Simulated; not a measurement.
# P: P → Pt

The reference is P in the black-P type structure (space group Cmce, No. 64; a = 3.3022 Å, b = 10.6909 Å, c = 4.4666 Å; layered, stacked along the Cartesian y axis).

It is then changed as follows: Pt takes the place of P on all its sites, then cell and atoms are relaxed.

The values are results of r2SCAN+rVV10 (PAW; 500 eV plane waves; without spin-orbit coupling), earlier PAW set, not measurements. Γ-centred 20×20×20 mesh, Fermi–Dirac width 0.05 eV, for the changed cell.

The volume per atom shrinks by 3.96 Å³ (19.71 Å³ → 15.75 Å³) and the density rises by 17.95 g/cm³ to 20.56 g/cm³. The shortest interatomic distance increases by 0.375 Å to 2.588 Å and the band gap remains zero.

Cost of the whole job for the changed cell (relaxation, final SCF and bands): about 22 core-minutes (a rough figure).

No phonon test of stability was made. As relaxed here, Pt is a hypothetical phase, not in the database extracts checked. All final runs are without spin polarisation. Pt (to Fmmm) changed shape or symmetry markedly on relaxing and may have left the parent's structure type. Gaps under 0.05 eV, about the width of the smearing, are given as zero. A zero or small gap of P can be the functional's error rather than a property of the material.
